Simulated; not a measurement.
Consider a (10-10) superlattice of 2 layers of GaP and 2 of GaAs (both in the wurtzite type), in-plane lattice that of GaAs; the cell holds Ga8P4As4 (GaP and GaAs held in this type, which need not be the stable form).

Level of theory: PBE (plane waves to 420 eV, PAW). Scalar-relativistic, without spin–orbit coupling; PBE gaps are too small against experiment. Its k-point mesh 8×5×3, Fermi–Dirac width 0.01 eV.

Problem. Predict its period and gap.

Solution. 
```
Item                                                                                   Result
----------------------------------------------------------------------  ---------------------
period                                                                                13.60 Å
in-plane lattice vector                                                               4.050 Å
strain of bulk GaP held on this lattice, in plane and along the normal  +4.34 %, then -1.96 %
PBE gap of the superlattice over the mesh and listed points off it                    0.48 eV
```
